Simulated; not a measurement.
# Short convergence ladders for a (110) slab of CsCl (cut from a parent of space group no. 221; 8 atoms in the cell)

```xyz
8
Lattice="4.1406 0.0000 0.0000 0.0000 5.8557 0.0000 0.0000 0.0000 22.7835" Properties=species:S:1:pos:R:3 pbc="T T T"
Cs     0.0000     1.4639     7.0000
Cl     2.0703     4.3918     7.0000
Cs     0.0000     4.3918     9.9278
Cl     2.0703     1.4639     9.9278
Cs     0.0000     1.4639    12.8557
Cl     2.0703     4.3918    12.8557
Cs     0.0000     4.3918    15.7835
Cl     2.0703     1.4639    15.7835
```

Base method: PBE (plane waves, PAW).

Base settings: basis.ecutwfc = 420 eV; kpoints.mp_grid.grid = 5 3 1; hamiltonian.xc = pbe; hamiltonian.pseudopotentials = {kind: paw} (the program's default PAW files); scf.occupations.method = fermi_dirac; scf.occupations.width = 0.02 eV.

The count of work is k-points × plane waves × bands × iterations; it is no time. 

**The vacuum**

The mesh stays at the base's, so the ladder's end is converged at best in this setting alone.

Only quantities that move along the ladder and can be compared are tabulated.

```tsv
vacuum between outermost atoms (Å)	free energy less the last step's (meV/atom)	largest difference of a force vector from the last step's (eV/Å)	gap on the mesh (eV)	count of work / last
3.0	-49.43	0.063	5.177	0.30
4.0	-27.59	0.125	4.610	0.33
5.0	-10.26	0.054	4.242	0.35
6.0	-3.50	0.019	4.077	0.38
7.0	-1.17	0.006	4.066	0.41
8.0	-0.39	0.002	4.125	0.43
10.0	-0.05	0.000	4.249	0.48
12.0	0.00	0.000	4.314	0.54
14.0	0.00	0.000	4.341	0.59
17.0	0.00	0.000	4.353	0.66
20.0	0.00	0.000	4.356	0.74
25.0	0.00	0.000	4.357	0.87
30.0	0.00	0.000	4.357	1.0
```

Smallest vacuum between outermost atoms (Å) that holds the free energy within 1 meV/atom of the last step, with all finer ones: 8.0, at 0.43 of the last step's count of work; the step before is off by 1.2 meV/atom.

Smallest vacuum between outermost atoms (Å) that holds the gap on the mesh within 0.05 eV of the last step, with all finer ones: 12.0; the step before is off by 0.11 eV.

Smallest vacuum between outermost atoms (Å) that holds the forces within 0.005 eV/Å of the last step, with all finer ones: 8.0, at 0.43 of the last step's count of work; the step before is off by 0.006 eV/Å.

**The plane-wave cutoff**

The mesh stays at the base's, so the ladder's end is converged at best in this setting alone.

Only quantities that move along the ladder and can be compared are tabulated.

| basis.ecutwfc | free energy less the last step's (meV/atom) | gap on the mesh (eV) | count of work / last |
|---|---|---|---|
| 210 eV | 191.44 | 4.325 | 0.12 |
| 250 eV | 51.61 | 4.334 | 0.16 |
| 295 eV | 10.14 | 4.339 | 0.21 |
| 355 eV | 0.71 | 4.341 | 0.27 |
| 420 eV | 0.12 | 4.341 | 0.35 |
| 505 eV | 0.05 | 4.341 | 0.47 |
| 630 eV | 0.02 | 4.341 | 0.65 |
| 840 eV | 0.00 | 4.341 | 1.0 |

Coarsest basis.ecutwfc that holds the gap on the mesh within 0.01 eV of the last step, with all finer ones: 250 eV, at 0.16 of the last step's count of work; the step before is off by 0.016 eV.

Coarsest basis.ecutwfc that holds the free energy within 2 meV/atom of the last step, with all finer ones: 355 eV, at 0.27 of the last step's count of work; the step before is off by 10 meV/atom.

**The depth of the relaxed slab**

On a (110) slab of CsCl (cut from a parent of space group no. 221; 2 atoms in the cell), and deeper slabs.

In this ladder: relax = atoms; relax.f_tol = 0.02 eV/Å.

Surface energy = (E_slab − N e_bulk)/2A, with e_bulk from the bulk crystal on its finest mesh (165 k-points); errors per atom of slab and bulk, whose meshes differ, grow with N.

The mesh stays at the base's, so the ladder's end is converged at best in this setting alone.

Only quantities that move along the ladder and can be compared are tabulated.

| atoms | surface energy (J/m²) | gap on the mesh (eV) | relaxation steps |
|---|---|---|---|
| 2 | 0.162 | 3.534 | 1 |
| 4 | 0.127 | 4.290 | 3 |
| 6 | 0.132 | 4.244 | 2 |
| 10 | 0.128 | 4.332 | 4 |

Smallest size that holds the gap on the mesh within 0.1 eV: not settled: the last two steps still differ by 0.088 eV, over half the tolerance, so the ladder does not show it.

Smallest size that holds the surface energy within 0.02 J/m² of the last step, with all finer ones: 4; the step before is off by 0.034 J/m².

On the base run: the starting cell has typed, rounded lattice constants, without a prior relaxation at this level. The slab is cut from that crystal, and its faces are unrelaxed. Its lattice was rescaled by up to half a per cent. Spin polarisation is off, which suits this closed-shell ionic slab; a gap of a slab can lie between surface states.

Keys are those of the program.
